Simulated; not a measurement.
Symmetric slabs, relaxed from ideal cuts in 1x1 cells, of crystals: surface energy (J/m²) by functional, in the program (plane waves, PAW). All structures are PBE's; the other columns are single points with references at the same level. No spin-orbit coupling, Hubbard U or dispersion.

| system | PBE | LDA | PBEsol | RPBE | r2SCAN |
|---|---|---|---|---|---|
| hexagonal (lonsdaleite) Ge (21-30), ideal cut with outer spacing 0.44 Å | 1.00 | 1.15 | 1.10 | 0.92 | 1.16 |
| hexagonal (lonsdaleite) Ge (20-21), ideal cut with outer spacing 0.28 Å | 0.95 | 1.16 | 1.08 | 0.85 | 1.17 |
| hexagonal (lonsdaleite) Si (21-31), ideal cut with outer spacing 0.21 Å | 1.37 | 1.52 | 1.45 | 1.29 | 1.56 |
| hexagonal (lonsdaleite) Si (20-21), ideal cut with outer spacing 0.27 Å | 1.47 | 1.62 | 1.56 | 1.38 | 1.67 |
| hexagonal (lonsdaleite) Ge (11-21), ideal cut with outer spacing 0.24 Å | 1.03 | 1.26 | 1.17 | 0.92 | 1.28 |
| hexagonal (lonsdaleite) Si (10-12), ideal cut with outer spacing 0.58 Å | 1.46 | 1.63 | 1.55 | 1.37 | 1.69 |
| hexagonal (lonsdaleite) Si (10-12), ideal cut with outer spacing 0.19 Å | 1.74 | 1.93 | 1.85 | 1.65 | 1.99 |

The rows are a random draw from the class, without slabs that broke up. The two Si (10-12) rows are different cuts of the same face; the one with outer spacing 0.19 Å is the higher in energy. Mean shift from PBE over these rows: LDA 0.18 J/m² (from 0.14 to 0.23, 7 rows); PBEsol 0.10 J/m² (from 0.08 to 0.14, 7 rows); RPBE -0.09 J/m² (from -0.11 to -0.08, 7 rows); r2SCAN 0.21 J/m² (from 0.16 to 0.25, 7 rows).

The program is a quantum-chemistry and plane-wave code.
